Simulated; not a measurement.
Point defect N interstitial started as a split pair with Si in silicon

Method: PBE, PAW (plane waves to 420 eV). The supercell holds 216 host sites (3×3×3 repeats of a cell of 8 atoms), with a 2×2×2 shifted k-point sampling for the final energies. Site at the start: split with Si along <100>. Energies of charged states are corrected for periodic images (point charge plus alignment at distant sites). Dielectric constants: PBE linear response of the host. Host gap at this level: 0.61 eV. These values are not converged in cell size to better than tenths of an eV. PBE underestimates the host's gap, which shifts levels and can delocalise carriers. Spin–orbit coupling is left out. Each state is the lowest found from its start.

Formation energies E_f are given with the Fermi level at the valence-band maximum. Chemical conditions: impurity bounded by its compound with the host (Δμ(N) = -1.86 eV, bounded by beta Si3N4; only phases computed here count, gases as isolated molecules at 0 K). Reference phases: N: N2 molecule in a box.

The name describes the start; the neighbours show where the atoms ended.

Charges with a result: +2, +1, 0, −1. Others weren't obtained, and one of them could lie lower, also by skipping a charge.

```json
[
 {"charge": "+2†", "moment (μB)": "quenched", "point group": "–", "largest move off a lattice site (Å)": "0.35", "neighbours of the last N atom of the defect at the end (Å)": "Si 1.72, Si 1.79, Si 1.79", "image correction with alignment (eV)": "0.32", "E_f, impurity bounded by its compound with the host (eV)": "–"},
 {"charge": "+1", "moment (μB)": "not spin-polarised", "point group": "C2v", "largest move off a lattice site (Å)": "0.34", "neighbours of the last N atom of the defect at the end (Å)": "Si 1.71, Si 1.79, Si 1.79", "image correction with alignment (eV)": "0.11", "E_f, impurity bounded by its compound with the host (eV)": "2.96"},
 {"charge": "0", "moment (μB)": "1.0", "point group": "Cs", "largest move off a lattice site (Å)": "0.37", "neighbours of the last N atom of the defect at the end (Å)": "Si 1.74, Si 1.78, Si 1.79", "image correction with alignment (eV)": "0.00", "E_f, impurity bounded by its compound with the host (eV)": "3.18"},
 {"charge": "−1†", "moment (μB)": "not spin-polarised", "point group": "–", "largest move off a lattice site (Å)": "0.45", "neighbours of the last N atom of the defect at the end (Å)": "Si 1.77, Si 1.78, Si 1.78", "image correction with alignment (eV)": "0.06", "E_f, impurity bounded by its compound with the host (eV)": "–"}
]
```

† Not settled in this cell, so no level is given: charge +2: a level filled in part, carriers not clearly localised, level within 0.1 eV of a band edge or past it; charge −1: level within 0.1 eV of a band edge or past it.

Point groups are those of the whole cell at tolerances of 0.03 and 0.1 Å ("near" where only the looser one holds); none is given for unsettled states.

Starting moments that weren't kept: charge +2 began with 1 μB and ended with 0.0.

Transition levels above the valence-band maximum: ε(+1/0) = 0.21 eV. With a charge missing or unsettled, these needn't be thermodynamic levels.

Flagged in the runs: a strain field that reaches the edge of the cell.
